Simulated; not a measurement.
**The (110) surface of CoSi in its 1x1 cell (cut with top plane Si, bottom plane Si), outermost plane spacing 0.58 Å in the ideal cut**

Computed with PBE (plane waves to 420 eV, PAW).

Model: 32-atom slab, Co16Si16, 12.1 Å thick at the start, 9x6x1 mesh, Fermi-Dirac 0.1 eV, dipole correction, all atoms relaxed; symmetry of the start imposed; no spin (magnetic order not tried), no spin-orbit, no U.

| Quantity | Value |
|---|---|
| surface energy (mean of both faces) | 1.97 J/m^2 |
| surface energy before relaxation | 2.09 J/m² |
| work function of the top face | 4.98 eV |
| energy released by relaxation | 0.42 eV |
| cost | around 60 core-minutes (rough) |
